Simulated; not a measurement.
Amorphous Si40O20, 60 atoms at 2.21 g/cm³, one PBE-relaxed geometry, zone centre. Methods: PBE, scalar-relativistic without spin-orbit coupling; r2SCAN, scalar-relativistic without spin-orbit coupling; HSE06, scalar-relativistic without spin-orbit coupling. Plane waves to 420 eV (r2SCAN 500 eV); exact exchange is cut at the cell's faces. The usual formal charges leave 120 electrons over, so the level spacing at the Fermi energy parts defect or band states and needn't be the band gap. The zone-centre spacing is far wider than the smearing, but the bands' dispersion over a denser mesh narrows it strongly, so it is a value of this cell and mesh. The higher rungs were started with moments on some atoms, which died out.

It comes from a melt-quench run on a machine-learned potential (CHGNet), relaxed afterwards by DFT. O atoms were pushed apart under 1.9 Å during the dynamics, to hinder bonds among them. The hot cell started wider than the set density and was brought back towards it in steps. It is the lowest in DFT energy of 2 quenches. It is a model cell: composition and starting density were chosen by hand, and all elements were melted together. No dispersion term was used. Its density started from a set value of 2.16 and ended at 2.21 g/cm³. The quench (nominally 290 K/ps over its main leg) was far faster than any real one, so the model tends to hold more defects than a real film. Values belong to this one cell and scatter from quench to quench. Volume and shape were free in the relaxation. Stress components on the final sampling reach 1.2 GPa. On a 2×2×2 Γ-centred mesh force components of up to 0.50 eV/Å stay, since the relaxation ran on the zone centre alone. Cycles of charging lowered its energy after that relaxation.

The relaxation ran on the zone centre alone. At PBE the level spacing at the Fermi energy is 0.12 eV on a 2×2×2 Γ-centred mesh, and the spacing at the zone centre alone 0.78 eV.

Question: What zone-centre spacing does r2SCAN give, roughly?

Answer: 0.89 eV (+0.11 eV against PBE).

Question: What zone-centre spacing does HSE06 give, roughly?

Answer: 1.26 eV (+0.48 eV against PBE).

The highest filled and the lowest empty state spread over these numbers of atoms (participation numbers): PBE: 22.8 and 12.2; r2SCAN: 22.3 and 11.7; HSE06: 20.3 and 11.2.
